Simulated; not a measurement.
Slabs of growing thickness of the unreconstructed (001) surface of tetragonal MoSi2 (top plane Si, bottom plane Si), cut through 6 bonds a cell: one cell (area 10.349 Å²), one k-mesh (12x12x1), Fermi-Dirac smearing 0.1 eV, no spin, all atoms relaxed, both faces alike. ε = E − N × (-2076.26 eV), an offset taken to keep the numbers short.

Computed with PBE (plane waves to 420 eV, PAW).

```tsv
atoms N	ε (eV)	work function (eV)
6	2.245	4.45
9	1.964	4.46
12	1.616	4.46
15	1.277	4.47
21	0.592	4.46
27	?	4.46
```

Problem. Fit ε = 2Aγ + N δ to the rows given, find the surface energy γ and predict ε for the thickest slab.

Solution. Least squares gives δ = -0.1113 eV an atom and an intercept of 2.941 eV, so γ = 2.941/(2 × 10.349) eV/Å² × 16.02 = 2.28 J/m². For N = 27: 2.941 + 27 × (-0.1113) = -0.064 eV; the run gave -0.098 eV, 0.034 eV from the prediction. Against a separate bulk run in a cell laid along the same planes the thickest slab gives γ = 2.32 J/m².

Left out: 1 run of this family that did not converge or found no flat vacuum level.
